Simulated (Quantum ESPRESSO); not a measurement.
Worked example: self-consistent single point of Ga₅CuSe₈ (P-42m, 14 atoms in the cell) in Quantum ESPRESSO.

Computed with LDA (PZ), PseudoDojo fully relativistic norm-conserving (PBE) pseudopotentials (plane waves; Quantum ESPRESSO 7.5).

```
CELL_PARAMETERS angstrom
      5.47385     0.00000     0.00000
      0.00000     5.47385     0.00000
      0.00000     0.00000    11.19478
ATOMIC_POSITIONS crystal
  Ga 0.00000 0.50000 0.25485
  Ga 0.50000 0.00000 0.74515
  Ga 0.00000 0.50000 0.74515
  Ga 0.50000 0.00000 0.25485
  Ga 0.00000 0.00000 0.00000
  Cu 0.50000 0.50000 0.50000
  Se 0.26454 0.26454 0.11677
  Se 0.26454 0.73546 0.88323
  Se 0.73546 0.73546 0.11677
  Se 0.73546 0.26454 0.88323
  Se 0.24113 0.24113 0.61951
  Se 0.24113 0.75887 0.38049
  Se 0.75887 0.75887 0.61951
  Se 0.75887 0.24113 0.38049
```

Reference input (self-consistent single point, DFT, LDA (PW92), plane waves, PseudoDojo standard norm-conserving (LDA) pseudopotentials): ecutwfc = 95 Ry; occupations = smearing; smearing = gauss; degauss = 0.00147 Ry; potentials = {Ga: Ga.upf, Cu: Cu.upf, Se: Se.upf}; K_POINTS = automatic 4 4 2 1 1 1; conv_thr = 1e-11 Ry; mixing_beta = 0.7. This run's input differs from it in these lines:

```diff
@@ -16,2 +16,3 @@
  degauss = 0.00147
+ input_dft = 'pz'
 /
```

Its files differ too (potentials: PseudoDojo fully relativistic norm-conserving (PBE)).

Output, abridged:

```
     Self-consistent Calculation

     iteration #  1     ecut=    95.00 Ry     beta= 0.70

     Threshold (ethr) on eigenvalues was too large:
     Diagonalizing with lowered threshold

     total energy              =   -3073.32254473 Ry
     estimated scf accuracy    <       1.36803795 Ry

     iteration #  2     ecut=    95.00 Ry     beta= 0.70

     total energy              =   -3073.71190335 Ry
     estimated scf accuracy    <       4.00484281 Ry

     iteration #  3     ecut=    95.00 Ry     beta= 0.70

     total energy              =   -3074.09122021 Ry
     estimated scf accuracy    <       0.55310101 Ry

   [... 10 blocks of this kind left out ...]

     iteration # 14     ecut=    95.00 Ry     beta= 0.70

     total energy              =   -3074.18740263 Ry
     estimated scf accuracy    <          1.4E-11 Ry

     iteration # 15     ecut=    95.00 Ry     beta= 0.70
     End of self-consistent calculation

   [... 13 lines left out ...]

   [... 13 lines left out ...]

   [... 13 lines left out ...]

     the Fermi energy is     8.1655 ev

!    total energy              =   -3074.18740263 Ry
     estimated scf accuracy    <          7.2E-13 Ry
     smearing contrib. (-TS)   =      -0.00000000 Ry
     internal energy E=F+TS    =   -3074.18740263 Ry

     convergence has been achieved in  15 iterations

     Forces acting on atoms (cartesian axes, Ry/au):

     atom    1 type  1   force =     0.00000000    0.00000000   -0.00180230
     atom    2 type  1   force =     0.00000000    0.00000000    0.00180230
     atom    3 type  1   force =     0.00000000    0.00000000    0.00180230
     atom    4 type  1   force =     0.00000000    0.00000000   -0.00180230
   [... lines left out ...]

     Total force =     0.019175     Total SCF correction =     0.000005

          total   stress  (Ry/bohr**3)                   (kbar)     P=      -33.57
  -0.00022973   0.00000000   0.00000000          -33.79        0.00        0.00
   0.00000000  -0.00022973   0.00000000            0.00      -33.79        0.00
   0.00000000   0.00000000  -0.00022509            0.00        0.00      -33.11

   JOB DONE.
```

The run converged in 15 iterations. Against the reference run the pressure goes from -2.71 to -3.36 GPa, the largest force goes from 0.207 to 0.241 eV/Å and the gap on the mesh goes from 1.036 to 1.010 eV. PZ and PW92 are two fits of the same LDA correlation energy, so these shifts come chiefly from the potentials, which were made for PBE and are used here under LDA. Spin–orbit coupling is off in both runs, even with the fully relativistic files.

The starting cell comes from a database of computed structures (which also holds hypothetical and non-ambient phases and stackings), without a prior relaxation at this level. With a pressure of about -3 GPa the cell is away from its equilibrium volume at this level. The shifted mesh does not hold Γ, so a gap read on it misses any band edge there.

Cost on one core of a shared machine: roughly 6 min.
